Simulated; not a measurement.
## Carrier doping in MgO

The parent structure is MgO in the rock salt structure (space group Fm-3m, No. 225).

```
CELL_PARAMETERS angstrom
      0.00000     2.10706     2.10706
      2.10706     0.00000     2.10706
      2.10706     2.10706     0.00000
ATOMIC_POSITIONS crystal
  O  0.00000 0.00000 0.00000
  Mg 0.50000 0.50000 0.50000
```

Carriers are added at fixed cell with a uniform background; the Fermi–Dirac width is that of 300 K.

The values are results of PBEsol, scalar-relativistic without spin-orbit coupling, not measurements.

Candidates:
(a) electrons 1.0×10^21 cm⁻³
(b) holes 2.0×10^22 cm⁻³
(c) holes 1.0×10^21 cm⁻³
(d) holes 7.0×10^21 cm⁻³

Base values:

| Item | Value |
|---|---|
| Gap between the host's bands | 4.62 eV |

**Question.** Order them by gap between the host's bands, lowest first.

**Answer.** (a) electrons 1.0×10^21 cm⁻³ (4.60 eV), (c) holes 1.0×10^21 cm⁻³ (4.65 eV), (d) holes 7.0×10^21 cm⁻³ (4.86 eV), (b) holes 2.0×10^22 cm⁻³ (5.31 eV)

Carriers are added with a uniform compensating background; total energy and stress of such cells depend on the potential's zero and are not compared. All runs are without spin polarisation, so magnetism from holes in the O 2p bands, which is possible at high hole densities, is left out. No symmetry-breaking start was tried, so stability is untested.
